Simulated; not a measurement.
Consider interstitial Ag in tetragonal SrTiO3, charge state +1. The step: a concerted move, in which Ag travels most; the atom moves 2.46 Å along (0.19, -0.21, 0.24) of the unit cell; the moving atom starts with neighbours O at 2.18, 2 O at 2.22, O at 2.31; 2 Sr at 2.59; Ti at 2.82 Å and ends with O at 2.08, O at 2.18, O at 2.28, O at 2.34; Sr at 2.51, Sr at 2.54; Ti at 2.67 Å. A PBE band (plane-wave PAW, one k-point at (0.250, 0.250, 0.250), 80 host sites, 155 SCF runs with any check of the saddle's order, static, no finite-size correction) gives a forward barrier of 1.27 eV. The check of the saddle point's order was inconclusive. The charge state is imposed; whether it is stable for some Fermi level was not computed. Sites that were not tried may lie lower.

Single points at the band's start and saddle point can refine it. Rough cost of one point, in units of the band's mean SCF on the same machine:

```
Level                                                   Cost of one point
------------------------------------------------------  -----------------
PBE, a 2×2×2 k-point mesh shifted by half a step                  about 4
r2SCAN at 500 eV, one k-point at (0.250, 0.250, 0.250)            under 2
```

Which of these move the barrier by more than 0.1 eV, and how far does each move it?

Not one does. PBE, a 2×2×2 k-point mesh shifted by half a step: 0.00 eV; r2SCAN at 500 eV, one k-point at (0.250, 0.250, 0.250): +0.07 eV. Each functional is compared with PBE at the same k-points.

The program is a quantum-chemistry and plane-wave code.
